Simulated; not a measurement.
Effect of biaxial strain +2.08 %, plane normal [111], relaxed out of plane on SrTe

Consider SrTe in the rock salt structure (space group Fm-3m, No. 225; a = 6.6067 Å). Axes: x, y, z lie along the cube axes.

Now apply this change: tensile biaxial strain of 2.08 % in the plane normal to [111], as in epitaxy on a mismatched substrate; the out-of-plane cell vector and the atoms relax.

Computed with PBEsol (PAW, no spin-orbit coupling). Settings: 9×9×9 k-points, 0.05 eV Fermi–Dirac smearing.

```json
[
 {"quantity": "volume per atom", "base": "36.05 Å³", "changed": "36.83 Å³", "shift": "+0.78 Å³"},
 {"quantity": "space group", "base": "Fm-3m (No. 225)", "changed": "R-3m (No. 166)", "shift": "–"},
 {"quantity": "shortest interatomic distance", "base": "6.242 bohr", "changed": "6.289 bohr", "shift": "+0.047 bohr"},
 {"quantity": "energy relative to the base (free energy F)", "base": "0 meV/atom", "changed": "+5.4 meV/atom", "shift": "+5.4 meV/atom"},
 {"quantity": "pressure (mean of the normal stresses, compression positive)", "base": "0.00 GPa", "changed": "-0.75 GPa", "shift": "-0.75 GPa"},
 {"quantity": "band gap", "base": "1.57 eV", "changed": "1.50 eV", "shift": "-0.07 eV"},
 {"quantity": "gap character", "base": "–", "changed": "indirect, Γ → F", "shift": "–"},
 {"quantity": "electron mass", "base": "1.3 mₑ along k, 0.24 mₑ across (at X)", "changed": "1.3 mₑ along k, 0.25 mₑ across (at X)", "shift": "–"},
 {"quantity": "hole mass", "base": "–", "changed": "0.18 mₑ out of plane, 0.55 mₑ in plane (at Γ)", "shift": "–"},
 {"quantity": "valence-band top at Γ (three highest levels, from the VBM)", "base": "0.00, 0.00, 0.00 eV", "changed": "0.00, -0.18, -0.18 eV", "shift": "–"},
 {"quantity": "out-of-plane strain", "base": "–", "changed": "-1.96 %", "shift": "–"},
 {"quantity": "ratio −ε⊥/ε∥", "base": "–", "changed": "0.94", "shift": "–"}
]
```

Final structure (turned so that z lies along the plane normal):

```
SrTe
1.0
    4.76879     0.00000     0.00000
    2.38440     4.12989     0.00000
    2.38440    -1.37663     3.73974
Sr Te
1 1
Direct
  0.00000   0.00000   0.00000
  0.00000   0.50000   0.50000
```

Cost of the whole job for the changed cell (relaxation, final SCF and bands): roughly 50 core-seconds.

With Te present, leaving out spin-orbit coupling can change the band edges. Masses are band curvatures over ±0.01 Å⁻¹ around the edge. Along k means along the line from Γ to the band edge. Stability against distortions was not tested. k-point labels follow each cell's own Brillouin zone.
